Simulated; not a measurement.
## LiF, response to strain

The parent structure is LiF in the rock salt structure (space group Fm-3m, No. 225).

```
LiF
1.0
    0.00000     2.03401     2.03401
    2.03401     0.00000     2.03401
    2.03401     2.03401     0.00000
Li F
1 1
Direct
  0.00000   0.00000   0.00000
  0.50000   0.50000   0.50000
```

Cartesian axes are those of the cell as printed.

Strains are applied to the cell and any free atomic positions relax; under biaxial strain the out-of-plane vector relaxes too.

Method: Kohn–Sham DFT with the PBE functional, run with PAW and 420 eV plane waves, without spin-orbit coupling.

Notes on the quantities. energy relative to the base: free energy F.

| case | energy relative to the base | ratio −ε⊥/ε∥ | band gap |
|---|---|---|---|
| base | 0 meV/atom | – | 8.83 eV |
| biaxial strain −2.50 %, plane normal [001], relaxed out of plane | +4.2 meV/atom | 0.94 | 9.00 eV |
| biaxial strain −2.00 %, plane normal [001], relaxed out of plane | +2.6 meV/atom | 0.92 | 8.97 eV |
| biaxial strain −1.50 %, plane normal [001], relaxed out of plane | +1.4 meV/atom | 0.91 | 8.93 eV |
| biaxial strain −1.00 %, plane normal [001], relaxed out of plane | +0.6 meV/atom | [?] | [?] |
| biaxial strain +1.00 %, plane normal [001], relaxed out of plane | +0.6 meV/atom | 0.83 | 8.72 eV |
| biaxial strain +1.50 %, plane normal [001], relaxed out of plane | +1.3 meV/atom | 0.81 | 8.66 eV |
| biaxial strain +2.00 %, plane normal [001], relaxed out of plane | +2.2 meV/atom | 0.80 | 8.60 eV |
| biaxial strain +2.50 %, plane normal [001], relaxed out of plane | +3.4 meV/atom | 0.79 | 8.54 eV |
| biaxial strain +3.00 %, plane normal [001], relaxed out of plane | +4.8 meV/atom | 0.78 | 8.48 eV |

Question: Complete the table.

Answer: 
- biaxial strain −1.00 %, plane normal [001], relaxed out of plane, ratio −ε⊥/ε∥: 0.89
- biaxial strain −1.00 %, plane normal [001], relaxed out of plane, band gap: 8.90 eV

Stability against distortions was not tested.
